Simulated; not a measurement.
Start of a relaxation of (MgTe)17/(CdTe)1 zinc blende (111) superlattice on CdTe (MgTe held in this type, which need not be the stable form):

```
CELL_PARAMETERS angstrom
      4.68105     0.00000     0.00000
     -2.34052     4.05391     0.00000
      0.00000     0.00000    66.96166
ATOMIC_POSITIONS crystal
  Mg 0.00000 0.00000 0.00000
  Te 0.00000 0.00000 0.04160
  Mg 0.33333 0.66667 0.05547
  Te 0.33333 0.66667 0.09707
  Mg 0.66667 0.33333 0.11093
  Te 0.66667 0.33333 0.15253
  Mg 0.00000 0.00000 0.16640
  Te 0.00000 0.00000 0.20800
  Mg 0.33333 0.66667 0.22186
  Te 0.33333 0.66667 0.26346
  Mg 0.66667 0.33333 0.27733
  Te 0.66667 0.33333 0.31893
  Mg 0.00000 0.00000 0.33280
  Te 0.00000 0.00000 0.37440
  Mg 0.33333 0.66667 0.38826
  Te 0.33333 0.66667 0.42986
  Mg 0.66667 0.33333 0.44373
  Te 0.66667 0.33333 0.48533
  Mg 0.00000 0.00000 0.49919
  Te 0.00000 0.00000 0.54079
  Mg 0.33333 0.66667 0.55466
  Te 0.33333 0.66667 0.59626
  Mg 0.66667 0.33333 0.61013
  Te 0.66667 0.33333 0.65173
  Mg 0.00000 0.00000 0.66559
  Te 0.00000 0.00000 0.70719
  Mg 0.33333 0.66667 0.72106
  Te 0.33333 0.66667 0.76266
  Mg 0.66667 0.33333 0.77652
  Te 0.66667 0.33333 0.81812
  Mg 0.00000 0.00000 0.83199
  Te 0.00000 0.00000 0.87359
  Mg 0.33333 0.66667 0.88746
  Te 0.33333 0.66667 0.92906
  Cd 0.66667 0.33333 0.94332
  Te 0.66667 0.33333 0.98613
```

Method: PBE (plane waves to 420 eV, PAW). Spin–orbit coupling is left out. Its k-point mesh 6×6×1, Fermi–Dirac width 0.01 eV.

Held fixed: cell quantities a, b, angles; free forces relaxed under 0.02 eV/Å.

Q: What does it relax into, and how much energy is released?

A: The energy falls by 0.052 eV, and the end has space group P3m1, which the start had and the run cannot lower.

```
CELL_PARAMETERS angstrom
      4.68105     0.00000     0.00000
     -2.34052     4.05391     0.00000
      0.00000     0.00000    66.84918
ATOMIC_POSITIONS crystal
  Mg 0.00000 0.00000 0.99962
  Te 0.00000 0.00000 0.04186
  Mg 0.33333 0.66667 0.05513
  Te 0.33333 0.66667 0.09733
  Mg 0.66667 0.33333 0.11059
  Te 0.66667 0.33333 0.15280
  Mg 0.00000 0.00000 0.16606
  Te 0.00000 0.00000 0.20827
  Mg 0.33333 0.66667 0.22153
  Te 0.33333 0.66667 0.26374
  Mg 0.66667 0.33333 0.27700
  Te 0.66667 0.33333 0.31921
  Mg 0.00000 0.00000 0.33247
  Te 0.00000 0.00000 0.37468
  Mg 0.33333 0.66667 0.38794
  Te 0.33333 0.66667 0.43015
  Mg 0.66667 0.33333 0.44341
  Te 0.66667 0.33333 0.48562
  Mg 0.00000 0.00000 0.49888
  Te 0.00000 0.00000 0.54109
  Mg 0.33333 0.66667 0.55435
  Te 0.33333 0.66667 0.59655
  Mg 0.66667 0.33333 0.60982
  Te 0.66667 0.33333 0.65202
  Mg 0.00000 0.00000 0.66528
  Te 0.00000 0.00000 0.70749
  Mg 0.33333 0.66667 0.72075
  Te 0.33333 0.66667 0.76296
  Mg 0.66667 0.33333 0.77622
  Te 0.66667 0.33333 0.81843
  Mg 0.00000 0.00000 0.83169
  Te 0.00000 0.00000 0.87390
  Mg 0.33333 0.66667 0.88705
  Te 0.33333 0.66667 0.92922
  Cd 0.66667 0.33333 0.94368
  Te 0.66667 0.33333 0.98659
```
